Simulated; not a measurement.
We consider CsCl-type TlI (high-temperature phase), described by r²SCAN+rVV10 (PAW).

Numerical settings: plane-wave cutoff 500 eV, 10×10×10 k mesh, Fermi–Dirac smearing 0.05 eV, scalar-relativistic PAW data made under PBE.

Computed at the level's own relaxed cell.

### Question
Give the computed volume per atom, lattice parameter a and band gap.

### Answer

- volume per atom: 36.67 Å³/atom
- lattice parameter a: 4.186 Å
- band gap: 1.93 eV (on the SCF k mesh)

Spin–orbit coupling is not included; with these elements it can move the gap by several tenths of an eV or more.

Static lattice: no zero-point or thermal effects.
